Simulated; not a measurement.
BAs (zincblende, strained to R3m), PBE with spin-orbit coupling, rigid bands: Condition of this run: uniaxial stress along [111] of 9.6 GPa (compression positive) (the target of the relaxation). band gap 0.91 eV, N_c = 4.70e19 cm⁻³ and N_v = 4.75e18 cm⁻³ at 300 K, direction-averaged conductivity masses of 0.325 mₑ (electrons) and 0.286 mₑ (holes). Take k_BT = 0.02585 eV.

Task: What thermal injection velocity √(2k_BT/πm) limits a ballistic channel?

Result: 9.44e6 cm/s for electrons and 1.01e7 cm/s for holes, a ratio of √(m_h/m_e) = 0.938, for dilute carriers and the averaged masses. The stress makes the masses differ along and across [111], most strongly for holes, so a real channel's velocities and their ratio depend on its direction.

Task: A film of it is 8 nm thick. Estimate the confinement energies in an infinite well.

Result: ħ²π²/(2m t²) = 0.376 eV·nm²/(m/mₑ × t²) gives 18.1 meV for electrons and 20.5 meV for holes, so the gap would widen to about 0.95 eV. Finite barriers and nonparabolic bands lower this, and with several valleys or bands the heaviest mass along the normal sets the lowest level, not this average.

Task: What built-in voltage has an abrupt junction with N_A = 1e16 and N_D = 1e18 cm⁻³, all dopants ionised?

Result: V_bi = E_g/e − (k_BT/e) ln(N_c N_v/(N_A N_D)) = 0.91 − 0.02585 × 10.01 = 0.65 V. It follows the computed gap one for one.

Rigid, parabolic bands with the computed gap; masses take one relaxation time for all states. Geometry: cell and atoms relaxed with PBEsol.
